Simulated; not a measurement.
Take Ba in the bcc (W type) structure (space group Im-3m, No. 229) as the base.

```cif
data_Ba2
_chemical_formula_sum 'Ba2'
_space_group_name_H-M_alt 'Im-3m'
_space_group_IT_number 229
_space_group_name_Hall '-I 4 2 3'
_cell_length_a 5.02000
_cell_length_b 5.02000
_cell_length_c 5.02000
_cell_angle_alpha 90.000
_cell_angle_beta 90.000
_cell_angle_gamma 90.000
loop_
_atom_site_label
_atom_site_type_symbol
_atom_site_symmetry_multiplicity
_atom_site_Wyckoff_symbol
_atom_site_fract_x
_atom_site_fract_y
_atom_site_fract_z
_atom_site_occupancy
Ba1 Ba 2 a 0.00000 0.00000 0.00000 1
```
(The calculation used a cell of 1 atom; values per cell refer to that cell.)

The other end (x = 1) is Ca in the bcc (W type) structure (space group Im-3m, No. 229; a model cell): 42.15 Å³/atom, gap zero; this end may not be an ambient phase.

Level of theory: PBE, PAW, cutoff 420 eV, no spin-orbit coupling.

The change: a fraction x = 0.667 of the Ba sites is given to Ca, ordered in a cell of 3 atoms (starting symmetry I4/mmm) and fully relaxed.

Tabulated Pauling electronegativity and covalent radius: Ba 0.89, 2.15 Å; Ca 1.00, 1.76 Å.

Starting cell:

```xyz
3
Lattice="0.0000 -4.6162 0.0000 0.0000 0.0000 -4.6162 6.9243 2.3081 2.3081" Properties=species:S:1:pos:R:3 pbc="T T T"
Ba     0.0000     0.0000     0.0000
Ca     4.6162     0.0000     0.0000
Ca     2.3081    -2.3081    -2.3081
```

Task: What happens to the deviation of the volume from the linear?

Result: The deviation of the volume from the linear (Vegard-type) interpolation comes out as -0.3 %.

Task: What happens to the mixing energy?

Result: The mixing energy is +0.02 eV/atom (to 0.01 eV only: unlike meshes or grids).

Each cell is one ordered arrangement of few atoms, which overstates ordering effects compared with a random alloy. No phonon test of stability was made. This is not the structure that Ca has at room temperature and ambient pressure.
